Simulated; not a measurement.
Native point defects in NiAl (Pm-3m), Ni-rich limit (Δμ(Al) = -1.02 eV, Δμ(Ni) = -0.29 eV), neutral cells.

Computed with PBE, PAW (plane waves to 420 eV). Details: 54-site cell; 4×4×4 shifted k-points; no Hubbard U; energies good to tenths of an eV; the relaxation kept the symmetry of the starting site.

| defect | charge | E_f (eV) |
|---|---|---|
| Ni on the Al site | 0 | 0.45 |
| Ni interstitial | 0 | 4.13 |
| Al interstitial | 0 | 6.39 |
| Ni vacancy | 0 | 0.75 |

In order: Ni on the Al site: 0.45 eV; Ni vacancy: 0.75 eV; Ni interstitial: 4.13 eV; Al interstitial: 6.39 eV. Not listed: Al on the Ni site, Al vacancy. The cheapest of those listed is Ni on the Al site.
